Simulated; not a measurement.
Model: cubic HfO2(111), 2x2 cell, 3 O-Hf-O trilayers, lowest trilayer fixed; cell 7.2 x 7.2 Å at 60°; about 8 Å thick over the host's atoms, 12 atoms held. Calculation: PBE-D3(BJ) (plane waves to 420 eV, PAW). Sampling: 2x2x1 k points. The slab states were run without spin polarisation. No spin-orbit coupling. Slab thickness, cell and mesh are as stated and are not converged limits. No zero-point or entropy terms are included. Each state was relaxed from one prepared geometry.

One TMA a cell is brought to cubic HfO2(111). Relaxed result near the molecule:

```
atom    x (Å)   y (Å)   z (Å)
------  -----  ------  ------
O(0)    8.976   1.071   8.365
O(1)    5.171   0.748   8.824
O(2)    3.321   4.116   8.624
O(3)    7.298   4.179   8.471
Hf(4)   7.128  -0.070   7.673
Hf(7)   5.316   3.093   8.114
O(10)   5.246   4.973   7.185
Al(b0)  5.267   1.123  10.594
C(b1)   5.555   3.247  10.530
H(b2)   5.177   4.237  10.216
H(b3)   4.961   3.140  11.458
H(b4)   6.602   3.399  10.820
C(b5)   6.951   0.384  11.299
H(b6)   7.232   0.826  12.268
H(b7)   6.842  -0.700  11.462
H(b8)   7.829   0.527  10.648
C(b9)   3.554   0.771  11.496
H(b10)  3.627   0.963  12.579
H(b11)  2.732   1.397  11.119
H(b12)  3.228  -0.276  11.393
```

**Question.** What is the adsorption energy against the free TMA and the slab before, and how much of it is dispersion?

**Answer.** -2.22 eV (negative: bound); the D3 term gives -0.78 eV of it. Bonds to the surface: O(1)-Al(b0) 1.81 Å, Hf(7)-C(b1) 2.43 Å.

Here TMA is trimethylaluminium monomer, Al(CH3)3. The cubic phase is not the stable one at low temperature (that is monoclinic); the slab is cut from it, its cell and bottom layer are held, and the free layers may rumple.
